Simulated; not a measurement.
Consider the following.

```
CELL_PARAMETERS angstrom
      0.00000     3.09320     3.09320
      3.09320     0.00000     3.09320
      3.09320     3.09320     0.00000
ATOMIC_POSITIONS crystal
  In 0.00000 0.00000 0.00000
  As 0.25000 0.25000 0.25000
```

These are PBE with spin-orbit coupling, rigid bands (plane waves, PAW) values and carry that method's errors. Condition of this run: hydrostatic pressure of -2.4 GPa (compression positive) (the target of the relaxation). How the cell was made: cell and atoms relaxed with PBEsol, then loaded as said.

**Question.** Is this a good metal at this level?

**Answer.** No. No gap is resolved, and few carriers conduct, as in a semimetal or a zero-gap semiconductor. N(E_F) = 0.0064 states/eV a cell at 300 K and the Drude plasma energy along the best axis is 0.180 eV, tens of times under that of a simple or noble metal. The missing gap is PBE's doing at least in unstrained InAs, which is a narrow-gap semiconductor in experiment.
